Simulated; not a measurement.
Antifluorite Na2O was calculated with PBE0 (plane waves, PAW).

Run with plane-wave cutoff 460 eV, 8×8×8 k mesh, Fermi–Dirac smearing 0.01 eV, scalar-relativistic PAW data made under PBE.

Computed at the level's own relaxed cell.

**Question.** What does this level give for the pressure derivative B′ of the bulk modulus, bulk modulus, lattice constant a, band gap and volume per atom?

**Answer.** 
- pressure derivative B′ of the bulk modulus = 4.2
- bulk modulus = 51.8 GPa
- lattice constant a = 5.508 Å
- band gap = 4.18 eV (on the SCF k mesh) (direct)
- volume per atom = 13.92 Å³/atom

Measured, for comparison: lattice constant a 5.55 Å, equilibrium volume per atom 14.25 Å³/atom (room temperature, not corrected to a static lattice; as tabulated in Shukla et al. (1998), arXiv:cond-mat/9803380). Computed (rounded) less measured: lattice constant a -0.8 %, equilibrium volume per atom -2.3 %. A static lattice is as a rule a little smaller and stiffer than an uncorrected measurement, which narrows the difference in the lattice constant a and would widen misses of the other sign.

Static lattice: no zero-point or thermal effects.

Computing time: roughly 9 core-minutes.
